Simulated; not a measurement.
ZnO under load (space group P6_3mc), PBE with spin-orbit coupling, rigid bands run with an electronic-structure code. Condition of this run: biaxial stress in the c plane of -4.4 GPa (compression positive) (the target of the relaxation). Band gap 0.81 eV, N_c = 1.54e18 cm⁻³ and N_v = 7.87e19 cm⁻³ at 300 K, conductivity masses along y (a = (3.30, 0.00, 0.00) Å; b = (-1.65, 2.86, 0.00) Å; c = (0.00, 0.00, 5.10) Å) of 0.162 mₑ (electrons) and 1.80 mₑ (holes). Take k_BT = 0.02585 eV.

A film of it is 5 nm thick, with its normal along the direction named. Estimate the confinement energies in an infinite well.

ħ²π²/(2m t²) = 0.376 eV·nm²/(m/mₑ × t²) gives 92.8 meV for electrons and 8.36 meV for holes, so the gap would widen to about 0.91 eV. Finite barriers and nonparabolic bands lower this, and with several valleys or bands the heaviest mass along the normal sets the lowest level, not this average.

What thermal injection velocity √(2k_BT/πm) limits a ballistic channel along the direction named?

1.34e7 cm/s for electrons and 4.01e6 cm/s for holes, a ratio of √(m_h/m_e) = 3.33, for dilute carriers.

Find the intrinsic carrier density and the intrinsic Fermi level.

n_i = √(N_c N_v) exp(−E_g/2k_BT) = 1.10e19 × exp(−15.67) = 1.7e12 cm⁻³. The level lies (k_BT/2) ln(N_v/N_c) = 51 meV from mid-gap (positive towards the conduction band). Each 0.1 eV added to the gap lowers n_i by a factor of 6.9.

Rigid bands with the computed gap, which PBE puts far too low for ZnO, so the real n_i is smaller by many orders of magnitude; masses take one relaxation time for all states. Geometry: cell and atoms relaxed with PBEsol.
